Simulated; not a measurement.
**Alloy series in Mg3Sb2**

The reference is Mg₃Sb₂ (space group P-3m1, No. 164; a = 4.596 Å, c = 7.272 Å).

The other end (x = 1) is Na3Sb2 (space group P-3m1, No. 164; a hypothetical phase, not in the database extracts checked): 33.22 Å³/atom, gap zero; this end may not be an ambient phase.

Na replaces a fraction x of Mg; each row is one arrangement (x, atoms in the cell, starting space group or random), fully relaxed.

Method: PBE, spin-orbit coupling left out.

Notes on the quantities. mixing energy: to 0.01 eV only: unlike meshes or grids; against an end that may be hypothetical.

```tsv
change	band gap	mixing energy	shortest interatomic distance
base	0.15 eV	–	284.7 pm
x(Na) = 0.167, 10 atoms, P-3m1	zero	-0.03 eV/atom	?
x(Na) = 0.167, 10 atoms, Pm	zero	+0.03 eV/atom	?
x(Na) = 0.333, 10 atoms, P2/m	zero	+0.05 eV/atom	286.9 pm
x(Na) = 0.333, 10 atoms, Pm	?	-0.04 eV/atom	272.1 pm
x(Na) = 0.5, 10 atoms, C2/m	zero	-0.03 eV/atom	287.0 pm
x(Na) = 0.5, 10 atoms, P3m1 (arrangement B)	zero	+0.07 eV/atom	295.9 pm
x(Na) = 0.5, 10 atoms, P3m1 (arrangement A)	zero	+0.02 eV/atom	290.6 pm
```

Problem. Fill in the withheld entries: the distances from the trend, the band gap from electron counting and the chance that Sb atoms bond to each other on relaxing.

Solution. 
- x(Na) = 0.167, 10 atoms, P-3m1, shortest interatomic distance: 283.0 pm
- x(Na) = 0.167, 10 atoms, Pm, shortest interatomic distance: 282.8 pm
- x(Na) = 0.333, 10 atoms, Pm, band gap: 0.28 eV. This breaks the trend of zero gaps: Na brings one electron fewer than Mg, and here two Sb atoms pair up in the relaxed cell, which makes up for the missing electrons.

Each cell is one ordered arrangement of few atoms, which overstates ordering effects compared with a random alloy. With Sb present, leaving out spin-orbit coupling can change the band edges. Stability against distortions was not tested. The final runs are not spin-polarised. An odd electron count without spin: NaMg5Sb4, Na3Sb2 and Na3Mg3Sb4. Na3Sb2 changed shape or symmetry markedly on relaxing and may have left the parent's structure type. Under x(Na) = 0.333, 10 atoms, Pm and both P3m1 arrangements at x(Na) = 0.5 the cell changed shape so far that it is another structure. The zero or small gap of Mg3Sb2 and NaMg2Sb2 can change with the level of theory.
